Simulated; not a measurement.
Band offsets of CdSe less MgSe at a (001) junction, both in the zinc blende type (MgSe and CdSe held in this type, which need not be the stable form) on the lattice of MgSe, plain interfaces, from a 6/6 superlattice relaxed at PBE. Every level ran on that geometry; hybrids on coarser meshes.

Methods: PBE (plane waves to 420 eV, PAW); HSE06 (plane waves to 420 eV, PAW). Geometries and values that name no level are of the first. Spin–orbit coupling is left out; PBE gaps are too small against experiment. Its k-point mesh 6×6×1, Fermi–Dirac width 0.01 eV. HSE06 ran on meshes of its own (5×5×4, 5×5×3, 4×4×1); its edges and gaps are taken over the mesh and over extra points off it, mostly where PBE has its edges.

| level | valence offset (eV) | conduction offset (eV) | alignment |
|---|---|---|---|
| PBE | +0.78 | – | – |
| HSE06 edges, PBE line-up | ___ | ___ | ___ |
| HSE06 | ___ | ___ | – |

Problem. Some entries are withheld; supply them.

Solution. 
- HSE06 edges, PBE line-up, valence offset (eV): +0.85
- HSE06 edges, PBE line-up, conduction offset (eV): -1.29
- HSE06 edges, PBE line-up, alignment: type I
- HSE06, valence offset (eV): +0.83
- HSE06, conduction offset (eV): -1.31

Against the last row, PBE's valence offset differs by -0.05 eV (PBE less that row).
